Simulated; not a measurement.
A computed series for CrGe: response to strain

The reference is CrGe (space group P2_13, No. 198; ferromagnetic; a cell from a computed database, its experimental status unchecked).

```
CELL_PARAMETERS angstrom
      4.70019     0.00000     0.00000
      0.00000     4.70019     0.00000
      0.00000     0.00000     4.70019
ATOMIC_POSITIONS crystal
  Cr 0.13754 0.13754 0.13754
  Cr 0.36246 0.86246 0.63754
  Cr 0.63754 0.36246 0.86246
  Cr 0.86246 0.63754 0.36246
  Ge 0.84537 0.84537 0.84537
  Ge 0.65463 0.15463 0.34537
  Ge 0.34537 0.65463 0.15463
  Ge 0.15463 0.34537 0.65463
```

Cartesian axes are those of the cell as printed.

Strains are applied to the cell and any free atomic positions relax; under biaxial strain the out-of-plane vector relaxes too.

Calculations: plane-wave PAW DFT at the PBEsol level (unnamed code 420 eV), without spin-orbit coupling.

Notes on the quantities. energy relative to the base: free energy F; pressure: mean of the normal stresses, compression positive.

| change | shortest interatomic distance | energy relative to the base | pressure | largest site moment |
|---|---|---|---|---|
| base | 2.379 Å | 0 meV/atom | 0.0 GPa | 0.69 μB |
| biaxial strain +1.85 %, plane normal [001], relaxed out of plane | … | … | … | … |
| biaxial strain +2.16 %, plane normal [111], relaxed out of plane | 2.362 Å | +12 meV/atom | -4.5 GPa | 0.84 μB |
| isotropic strain −1.11 % | 2.355 Å | +8.1 meV/atom | 6.3 GPa | 0.53 μB |
| uniaxial strain ε_zz = +3.70 % | 2.403 Å | +15 meV/atom | -5.5 GPa | 0.84 μB |

**Question.** Fill in the withheld entries from the trend.

**Answer.** 
- biaxial strain +1.85 %, plane normal [001], relaxed out of plane, shortest interatomic distance: 2.395 Å
- biaxial strain +1.85 %, plane normal [001], relaxed out of plane, energy relative to the base: +8.8 meV/atom
- biaxial strain +1.85 %, plane normal [001], relaxed out of plane, pressure: -3.8 GPa
- biaxial strain +1.85 %, plane normal [001], relaxed out of plane, largest site moment: 0.80 μB

Other magnetic orders, which the real material may have, were not ruled out. Without a gap, meshes like the base's 10×10×10 leave anisotropic stresses uncertain by several tenths of a GPa, and small strain energies with them. No phonon test of stability was made.
